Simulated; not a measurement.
Consider a 16-atom cell of (Pb,Sn)(Se,Te) started in the rock salt structure, site fractions Pb 0.750, Sn 0.250, Se 0.750, Te 0.250, short-range order -0.11 among the nearest mixed sites (0 is random, a negative value favours unlike neighbours), space group Imma at the end, an ordered arrangement that its symmetry holds. Its start:

```yaml
crystal:
  lattice:
    - [0.00005, 6.25979, 6.25504]
    - [6.25979, 0.00005, 6.25504]
    - [6.25984, 6.25984, 0.00000]
  atoms:
    - { symbol: Sn, position: [0.00605, 0.00605, 0.99395] }
    - { symbol: Pb, position: [0.00641, 0.00641, 0.49359] }
    - { symbol: Pb, position: [0.01389, 0.48611, 0.00000] }
    - { symbol: Pb, position: [0.01389, 0.48611, 0.50000] }
    - { symbol: Pb, position: [0.48611, 0.01389, 0.00000] }
    - { symbol: Pb, position: [0.48611, 0.01389, 0.50000] }
    - { symbol: Sn, position: [0.49395, 0.49395, 0.00605] }
    - { symbol: Pb, position: [0.49359, 0.49359, 0.50641] }
    - { symbol: Se, position: [0.25245, 0.25245, 0.24755] }
    - { symbol: Se, position: [0.24755, 0.24755, 0.75245] }
    - { symbol: Se, position: [0.25000, 0.75000, 0.24526] }
    - { symbol: Se, position: [0.25000, 0.75000, 0.75474] }
    - { symbol: Se, position: [0.75000, 0.25000, 0.24526] }
    - { symbol: Se, position: [0.75000, 0.25000, 0.75474] }
    - { symbol: Te, position: [0.75346, 0.75346, 0.24654] }
    - { symbol: Te, position: [0.74654, 0.74654, 0.75346] }
```

The mixing enthalpy is taken against the end members in the rock salt type (which need not be the stable form of SnSe), relaxed in the same cell and mesh, with SnSe and SnTe held in the symmetric form, which may not be a minimum.

Computed with PBE (plane waves to 420 eV, PAW). No spin–orbit coupling; with elements this heavy it can move edges by tenths of an eV. Its k-point mesh 4×4×4, Fermi–Dirac width 0.01 eV.

```
end member  weight  volume per atom (Å³)
----------  ------  --------------------
PbSe         0.562                 30.12
PbTe         0.188                 35.51
SnSe         0.188                 27.82
SnTe         0.062                 32.92
```

Q: Predict the alloy's volume, bond lengths, mixing enthalpy and gap.

A: volume per atom: 30.81 Å³
Pb–Se bonds: 3.122 Å on average, from 3.069 to 3.170 (26)
Se–Sn bonds: 3.092 Å on average, from 3.041 to 3.105 (10)
Pb–Te bonds: 3.211 Å on average, from 3.206 to 3.231 (10)
Sn–Te bonds: 3.156 Å on average, from 3.156 to 3.156 (2)
mixing enthalpy per site of the first mixed sublattice: 36 meV
departure of the mean lattice parameter from Vegard's line: under 0.15 %, inside the noise of the relaxations
PBE gap over the mesh and listed points off it: closed or nearly so
